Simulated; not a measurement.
Bader charge (e) of the atoms of the slab's upper half, from the top down, for a constructed model of the (111) surface of fcc Pd, a pseudomorphic layer of Sn in the host's stacking (bottom of the slab: a bare face, its two planes held).

Calculation: PBE (plane waves to 420 eV, PAW).

Slab: 7 atoms, 13.8 Å thick at the start; k 15x15x1, smearing 0.1 eV, dipole-corrected; 2 atoms held, the rest relaxed; symmetry of the start imposed; no spin, no spin-orbit, no U. It is one candidate, not shown to be the stable structure of the face.

**Question.** The atoms and their depths (Å) are Sn7 0.00, Pd6 2.34, Pd5 4.66, Pd4 6.96. Give the Bader charge (e) of each.

**Answer.** Sn7 0.24, Pd6 -0.22, Pd5 -0.02, Pd4 0.00.
